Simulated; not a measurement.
Given:

Host crystal: rock-salt TiN, a metal or without a clear band gap (PBE).

End structure of the 2x2 (111) surface of rock-salt TiN (cut with N planes on both faces, so the slab's composition is Ti3N4, not TiN):

```yaml
crystal:
  lattice:
    - [6.00603, 0.00000, 0.00000]
    - [-3.00301, 5.20137, 0.00000]
    - [0.00000, 0.00000, 26.50000]
  atoms:
    - { symbol: N, position: [0.33333, 0.16667, 0.37010] }
    - { symbol: N, position: [0.33333, 0.66667, 0.37010] }
    - { symbol: N, position: [0.83333, 0.16667, 0.37010] }
    - { symbol: N, position: [0.83333, 0.66667, 0.37010] }
    - { symbol: Ti, position: [0.16667, 0.33333, 0.39923] }
    - { symbol: Ti, position: [0.16667, 0.83333, 0.39923] }
    - { symbol: Ti, position: [0.66667, 0.33333, 0.39923] }
    - { symbol: Ti, position: [0.66667, 0.83333, 0.39923] }
    - { symbol: N, position: [0.00000, 0.00000, 0.45713] }
    - { symbol: N, position: [0.00000, 0.50000, 0.45713] }
    - { symbol: N, position: [0.50000, 0.00000, 0.45713] }
    - { symbol: N, position: [0.50000, 0.50000, 0.45713] }
    - { symbol: Ti, position: [0.33333, 0.16667, 0.50000] }
    - { symbol: Ti, position: [0.33333, 0.66667, 0.50000] }
    - { symbol: Ti, position: [0.83333, 0.16667, 0.50000] }
    - { symbol: Ti, position: [0.83333, 0.66667, 0.50000] }
    - { symbol: N, position: [0.16667, 0.33333, 0.54287] }
    - { symbol: N, position: [0.16667, 0.83333, 0.54287] }
    - { symbol: N, position: [0.66667, 0.33333, 0.54287] }
    - { symbol: N, position: [0.66667, 0.83333, 0.54287] }
    - { symbol: Ti, position: [0.00000, 0.00000, 0.60077] }
    - { symbol: Ti, position: [0.00000, 0.50000, 0.60077] }
    - { symbol: Ti, position: [0.50000, 0.00000, 0.60077] }
    - { symbol: Ti, position: [0.50000, 0.50000, 0.60077] }
    - { symbol: N, position: [0.33333, 0.16667, 0.62990] }
    - { symbol: N, position: [0.33333, 0.66667, 0.62990] }
    - { symbol: N, position: [0.83333, 0.16667, 0.62990] }
    - { symbol: N, position: [0.83333, 0.66667, 0.62990] }
```

Set-up: 28 atoms, 6.9 Å thick at the start (thin: gaps and levels are the slab's own); mesh 5x5x1; 0.1 eV smearing; dipole correction on; 12 atoms held, the rest relaxed; start symmetry kept, larger cells not searched; no spin, no spin-orbit, no U.

Task: Predict the highest filled level below the top vacuum level from PBE.

Result: 7.64 eV

Task: What gap of the slab on its k-mesh does PBE give?

Result: 1.09 eV
